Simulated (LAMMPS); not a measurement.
System: Cu (fcc), a cell 114 Å long along the (001) normal (6076 atoms) with 54 % of it melted and the whole then held at 950 K and zero normal pressure.

All values are model results, not measurements: classical MD, pair style eam/alloy, file Cu_zhou.eam.alloy, run in LAMMPS.

**Question.** Give the interface speed (growth positive), the direction as this potential yields it.

**Answer.** interface speed (growth positive): 94 ± 3 m/s; direction: the crystal grows.
